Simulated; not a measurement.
# A computed series for NaCl: pressure series

Base system: NaCl in the rock salt structure (space group Fm-3m, No. 225; a = 5.696 Å).

Cell and atoms are relaxed at each pressure.

The values are results of DFT with PBE, PAW potentials and a 420 eV plane-wave cutoff, without spin-orbit coupling, earlier PAW set, not measurements.

Notes on the quantities. enthalpy: H = E + PV relative to the base's energy; hole mass: degenerate bands, along [100].

```csv
change,electron mass,band gap,enthalpy,hole mass
base,0.40 mₑ (at Γ),5.00 eV,–,"0.65, 2.9, 2.9 mₑ (at Γ)"
pressure −2 GPa,0.42 mₑ (at Γ),4.62 eV,-0.30 eV/atom,–
pressure −1 GPa,0.41 mₑ (at Γ),4.83 eV,-0.15 eV/atom,–
pressure 3 GPa,0.39 mₑ (at Γ),5.40 eV,+0.41 eV/atom,"0.60, 2.6, 2.6 mₑ (at Γ)"
pressure 7 GPa,0.38 mₑ (at Γ),5.81 eV,+0.91 eV/atom,"0.55, 2.4, 2.4 mₑ (at Γ)"
pressure 15 GPa,0.38 mₑ (at Γ),6.44 eV,+1.80 eV/atom,"0.50, 2.1, 2.1 mₑ (at Γ)"
pressure 30 GPa,"1.1 mₑ along k, 0.38 mₑ across (at X)",7.18 eV,+3.28 eV/atom,"0.45, 1.8, 1.8 mₑ (at Γ)"
pressure 50 GPa,"1.1 mₑ along k, 0.32 mₑ across (at X)",6.71 eV,+5.01 eV/atom,"0.42, 1.5, 1.5 mₑ (at Γ)"
pressure 75 GPa,"1.1 mₑ along k, 0.33 mₑ across (at X)",6.19 eV,+6.94 eV/atom,"0.39, 1.4, 1.4 mₑ (at Γ)"
pressure 100 GPa,"1.1 mₑ along k, 0.29 mₑ across (at X)",5.73 eV,+8.71 eV/atom,"0.38, 1.2, 1.2 mₑ (at Γ)"
```

Load acts through the strain it causes; cell and atoms are relaxed under it. Masses are band curvatures over ±0.01 Å⁻¹ around the edge. Along k means along the line from Γ to the band edge. Whether these cells are dynamically stable was not tested. No other phases were tried under pressure.
